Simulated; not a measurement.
Start from CdI2 in the CdI2 type structure (space group P-3m1, No. 164; a = 4.242 Å, c = 6.825 Å; layered, stacked along the Cartesian z axis). Axes: x lies along a and z along c of the hexagonal cell.

Structures relaxed with PBE-D3(BJ), no spin-orbit coupling, earlier PAW set.

Base:

Simulated powder pattern, Cu Kα1, λ = 1.54056 Å (kinematic, ideal powder, no thermal factors, no anomalous dispersion; the 10 strongest lines at most, above 2 %, up to 2θ = 90°):

```tsv
2θ (°)	I/Imax (%)	hkl
12.96	19	(001)
27.55	100	(011)
35.89	47	(102)
42.59	33	(110)
46.94	22	(103)
51.47	17	(201)
56.88	12	(022)
68.95	14	(121)
70.81	14	(114)
73.58	11	(212)
```

Perturbation: biaxial strain −2.12 %, plane normal [001], relaxed out of plane (Cartesian); in-plane vectors clamped, the third vector and the atoms free.

Question: Predict the new powder pattern.

Answer: 
Simulated powder pattern, Cu Kα1, λ = 1.54056 Å (kinematic, ideal powder, no thermal factors, no anomalous dispersion; the 10 strongest lines at most, above 2 %, up to 2θ = 90°):

| 2θ (°) | d (Å) | I/Imax (%) | hkl |
|---|---|---|---|
| 12.75 | 6.937 | 19 | (001) |
| 27.92 | 3.193 | 100 | (011) |
| 35.94 | 2.496 | 48 | (102) |
| 43.56 | 2.076 | 32 | (110) |
| 46.66 | 1.945 | 22 | (103) |
| 52.53 | 1.741 | 17 | (201) |
| 57.70 | 1.596 | 12 | (022) |
| 70.55 | 1.334 | 14 | (121) |
| 70.72 | 1.331 | 15 | (114) |
| 74.99 | 1.265 | 11 | (212) |

The indices refer to the base's conventional cell; one index is shown for lines that coincide.

No phonon test of stability was made.
